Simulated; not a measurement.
# Pressure series in TaS2

Start from TaS₂ in the CdI2 type structure (space group P-3m1, No. 164; a = 3.3288 Å, c = 5.7855 Å; layered, stacked along the Cartesian z axis).

Cell and atoms are relaxed at each pressure in the undistorted three-atom cell. It can't hold the charge-density wave that real 1T-TaS₂ forms at low temperature and ambient pressure, where it is insulating, so the zero gaps are those of the undistorted structure.

Level of theory: plane-wave PAW DFT at the PBE-D3(BJ) level (unnamed code 420 eV), no SOC.

Two rows of this table had their results exchanged by mistake.

```
pressure           volume per atom (Å³)  shortest distance (Å)  band gap
-----------------  --------------------  ---------------------  --------
pressure −2 GPa                   19.76                  2.475      zero
pressure −1 GPa                   14.78                  2.402      zero
pressure 0.9 GPa                  18.16                  2.462      zero
pressure 2.1 GPa                  17.78                  2.458      zero
pressure 4.5 GPa                  17.18                  2.449      zero
pressure 9 GPa                    16.36                  2.435      zero
pressure 15 GPa                   15.55                  2.419      zero
pressure 22.5 GPa                 18.99                  2.470      zero
pressure 30 GPa                   14.17                  2.387      zero
```

Task: Which two?

Result: The rows for pressure −1 GPa and pressure 22.5 GPa: the volume has to fall steadily with pressure, so 18.99 Å³ belongs to pressure −1 GPa and 14.78 Å³ to pressure 22.5 GPa.

Load acts through the strain it causes; cell and atoms are relaxed under it. No phonon test of stability was made. Competing high-pressure phases were not computed. The final runs are not spin-polarised. An odd electron count without spin: TaS2.
